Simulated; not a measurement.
We look at the energy change from cell B to cell A (net 2 H added, other atoms rearranged, in a slab cell with three atoms a plane). Reaction: cell B + C2H4 (gas) → cell A + C2H2 (gas). The sign is products less reactants.

Cell A: a slab of SnO2 (rutile, P4₂/mnm) cut along (110), 60 atoms, rectangular cell of 9.69 × 6.78 Å (65.7 Å²), symmetry Pmm2 within 0.02 Å, 10.6 Å thick under 16 Å of vacuum, in-plane vectors held at the crystal's; planes from bottom to top: O3 | Sn6O6 | O3 × 2 | Sn6O6 | O3 × 2 | Sn5PdO6 | O3 | C2H4, its two faces unlike (dipole correction applied); added, foreign or displaced atoms, above the top plane and within the planes: C2H4Pd bound through Pd to 5 O at 2.05 Å; spin state with PBE: run without spin, k-point mesh 3×3×1.
```xyz
60
Lattice="9.6910 0.0000 0.0000 0.0000 6.7788 0.0000 0.0000 0.0000 26.6090" Properties=species:S:1:pos:R:3 pbc="T T T"
Sn     1.6137     1.6947     9.1648
Sn     0.0000     5.0841     9.4595
O      1.6066     3.8277     9.1600
O      1.6066     6.3405     9.1600
O      0.0000     1.6947     7.9744
O      0.0000     1.6947    10.6288
Sn     1.6007     5.0841    12.8114
Sn     0.0000     1.6947    12.6951
O      1.6157     0.3536    12.7241
O      1.6157     3.0358    12.7241
O      0.0000     5.0841    11.4803
O      0.0000     5.0841    14.1634
Sn     1.5935     1.6947    16.1812
Pd     0.0000     5.0841    16.2121
O      1.6183     3.8338    16.1886
O      1.6183     6.3344    16.1886
O      0.0000     1.6947    14.7656
O      0.0000     1.6947    17.4278
Sn     4.8455     1.6947     9.1672
Sn     3.2225     5.0841     9.4134
O      4.8455     3.8295     9.1644
O      4.8455     6.3387     9.1644
O      3.2307     1.6947     7.9748
O      3.2244     1.6947    10.6231
Sn     4.8455     5.0841    12.6562
Sn     3.2316     1.6947    12.6910
O      4.8455     0.3550    12.6888
O      4.8455     3.0344    12.6888
O      3.1924     5.0841    11.4173
O      3.2774     5.0841    14.0089
Sn     4.8455     1.6947    16.2321
Sn     3.2328     5.0841    15.9992
O      4.8455     3.8253    16.3084
O      4.8455     6.3429    16.3084
O      3.2436     1.6947    14.7754
O      3.1989     1.6947    17.4193
Sn     8.0773     1.6947     9.1648
Sn     6.4685     5.0841     9.4134
O      8.0843     3.8277     9.1600
O      8.0843     6.3405     9.1600
O      6.4603     1.6947     7.9748
O      6.4666     1.6947    10.6231
Sn     8.0903     5.0841    12.8114
Sn     6.4594     1.6947    12.6910
O      8.0753     0.3536    12.7241
O      8.0753     3.0358    12.7241
O      6.4985     5.0841    11.4173
O      6.4135     5.0841    14.0089
Sn     8.0974     1.6947    16.1812
Sn     6.4582     5.0841    15.9992
O      8.0727     3.8338    16.1886
O      8.0727     6.3344    16.1886
O      6.4473     1.6947    14.7754
O      6.4921     1.6947    17.4193
C      9.0073     5.0841    18.5056
C      0.6837     5.0841    18.5056
H      8.4611     6.0257    18.5650
H      8.4611     4.1425    18.5650
H      1.2299     4.1425    18.5650
H      1.2299     6.0257    18.5650
```

Cell B: a slab of SnO2 (rutile, P4₂/mnm) cut along (110), 58 atoms, rectangular cell of 9.69 × 6.78 Å (65.7 Å²), symmetry Pmm2 within 0.02 Å, 10.6 Å thick under 16 Å of vacuum, in-plane vectors held at the crystal's; planes from bottom to top: O3 | Sn6O6 | O3 × 2 | Sn6O6 | O3 × 2 | Sn5PdO6 | O3 | C2H2, its two faces unlike (dipole correction applied); added, foreign or displaced atoms, above the top plane and within the planes: C2H2Pd bound through Pd to 5 O at 2.04 Å; spin state with PBE: run without spin, k-point mesh 3×3×1.
```xyz
58
Lattice="9.6910 0.0000 0.0000 0.0000 6.7788 0.0000 0.0000 0.0000 26.6845" Properties=species:S:1:pos:R:3 pbc="T T T"
Sn     1.6133     1.6947     9.1593
Sn     0.0000     5.0841     9.4455
O      1.6063     3.8277     9.1481
O      1.6063     6.3405     9.1481
O      0.0000     1.6947     7.9683
O      0.0000     1.6947    10.6239
Sn     1.5997     5.0841    12.7954
Sn     0.0000     1.6947    12.6935
O      1.6151     0.3518    12.7134
O      1.6151     3.0376    12.7134
O      0.0000     5.0841    11.4677
O      0.0000     5.0841    14.1584
Sn     1.5919     1.6947    16.1919
Pd     0.0000     5.0841    16.1987
O      1.6233     3.8370    16.2119
O      1.6233     6.3312    16.2119
O      0.0000     1.6947    14.7599
O      0.0000     1.6947    17.4170
Sn     4.8455     1.6947     9.1594
Sn     3.2225     5.0841     9.3983
O      4.8455     3.8294     9.1509
O      4.8455     6.3388     9.1509
O      3.2300     1.6947     7.9681
O      3.2248     1.6947    10.6163
Sn     4.8455     5.0841    12.6389
Sn     3.2306     1.6947    12.6846
O      4.8455     0.3543    12.6804
O      4.8455     3.0351    12.6804
O      3.1923     5.0841    11.4019
O      3.2747     5.0841    13.9912
Sn     4.8455     1.6947    16.2122
Sn     3.2347     5.0841    15.9777
O      4.8455     3.8259    16.2883
O      4.8455     6.3423    16.2883
O      3.2381     1.6947    14.7658
O      3.2103     1.6947    17.4091
Sn     8.0777     1.6947     9.1593
Sn     6.4684     5.0841     9.3983
O      8.0847     3.8277     9.1481
O      8.0847     6.3405     9.1481
O      6.4610     1.6947     7.9681
O      6.4662     1.6947    10.6163
Sn     8.0912     5.0841    12.7954
Sn     6.4603     1.6947    12.6846
O      8.0759     0.3518    12.7134
O      8.0759     3.0376    12.7134
O      6.4986     5.0841    11.4019
O      6.4163     5.0841    13.9912
Sn     8.0990     1.6947    16.1919
Sn     6.4563     5.0841    15.9777
O      8.0677     3.8370    16.2119
O      8.0677     6.3312    16.2119
O      6.4529     1.6947    14.7658
O      6.4806     1.6947    17.4091
C      9.0799     5.0841    18.4312
C      0.6110     5.0841    18.4312
H      8.0254     5.0841    18.6144
H      1.6656     5.0841    18.6144
```

Reference: an isolated C2H2 molecule (singlet) in a box of 11 × 11 × 15 Å.

Reference: an isolated C2H4 molecule (singlet) in a box of 11 × 13 × 14 Å.

All numbers come from an electronic-structure code, plane waves with PAW, the program's default PAW set, cutoff 420 eV, 500 eV for r2SCAN. The structures are at rest with PBE+D3(BJ), within the held lattices; other levels are single points on them. HSE06 runs on coarser k-point meshes, mended by the PBE difference between the two meshes. Neutral cells; Fermi-Dirac smearing of at most 0.05 eV in the solids, energies taken to zero width. The lattices are those relaxed with PBE+D3(BJ), so at other levels the solids can be strained, which adds to the spread. Larger cells are relaxed from a start prepared with the learned potential CHGNet, on a coarser mesh till forces fall under 0.03 eV/Å, which some starts already meet. A dispersion term (D3(BJ), or D4 for r2SCAN) was computed beside these levels and is taken off wherever the name lacks it. The PAW files were made for PBE and serve at the other functionals too. Space groups of crystals are read within 0.01 Å. Nuclei at rest; no vibrational terms. Cells are local rest points, mostly with their start's symmetry. The runs are scalar-relativistic, without spin-orbit coupling. Values are for these cell sizes. Cell A has symmetry Pmm2 within 0.02 Å and got no random move, so less symmetric positions, which may lie lower, weren't tried. Cell B has symmetry Pmm2 within 0.02 Å and got no random move, so less symmetric positions, which may lie lower, weren't tried.

Problem. Give the value at the level HSE06.

Solution. -0.40 eV, for cell B + C2H4 (gas) → cell A + C2H2 (gas).

Problem. List the value at the remaining levels and say how far they part.

Solution. 
| Functional | value (eV) | less HSE06 |
|---|---|---|
| PBE | -0.34 | 0.06 |
| PBE+D3(BJ) | -0.40 | 0.00 |
| r2SCAN | -0.42 | -0.02 |
| r2SCAN+D4 | -0.45 | -0.05 |

The levels shown span 0.11 eV, from r2SCAN+D4 (-0.45) to PBE (-0.34).
